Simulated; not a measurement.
composition Si3Ge, cell Si48Ge16, brought to this temperature after a much hotter stage, at a temperature that wasn't checked against the liquidus, so perhaps supercooled [in the run: it was liquid; mean temperature 1743 K (target 1730 K); density 3.26 g/cm³; mean pressure 0.6 GPa against a target of 0; one k-point, which a denser mesh shifts by 0.0 GPa in pressure and 0.11 eV/Å in forces]. Bonds are counted up to Ge-Ge 3.86 Å, Ge-Si 3.38 Å, Si-Si 3.42 Å.

Task: What distribution of Ge-Ge-Ge angles does PBE give?

Result: mean 96°, standard deviation 34°.
(angle (°), p (1/°)): (1.5, 0.0000); (4.5, 0.0000); (7.5, 0.0000); (10.5, 0.0000); (13.5, 0.0000); (16.5, 0.0000); (19.5, 0.0000); (22.5, 0.0000); (25.5, 0.0000); (28.5, 0.0000); (31.5, 0.0000); (34.5, 0.0001); (37.5, 0.0007); (40.5, 0.0033); (43.5, 0.0060); (46.5, 0.0094); (49.5, 0.0104); (52.5, 0.0105); (55.5, 0.0100); (58.5, 0.0097); (61.5, 0.0110); (64.5, 0.0103); (67.5, 0.0100); (70.5, 0.0094); (73.5, 0.0094); (76.5, 0.0090); (79.5, 0.0105); (82.5, 0.0092); (85.5, 0.0087); (88.5, 0.0103); (91.5, 0.0099); (94.5, 0.0103); (97.5, 0.0090); (100.5, 0.0095); (103.5, 0.0088); (106.5, 0.0078); (109.5, 0.0084); (112.5, 0.0081); (115.5, 0.0083); (118.5, 0.0073); (121.5, 0.0070); (124.5, 0.0077); (127.5, 0.0070); (130.5, 0.0069); (133.5, 0.0072); (136.5, 0.0061); (139.5, 0.0060); (142.5, 0.0059); (145.5, 0.0053); (148.5, 0.0050); (151.5, 0.0049); (154.5, 0.0036); (157.5, 0.0036); (160.5, 0.0031); (163.5, 0.0027); (166.5, 0.0024); (169.5, 0.0012); (172.5, 0.0015); (175.5, 0.0009); (178.5, 0.0002)
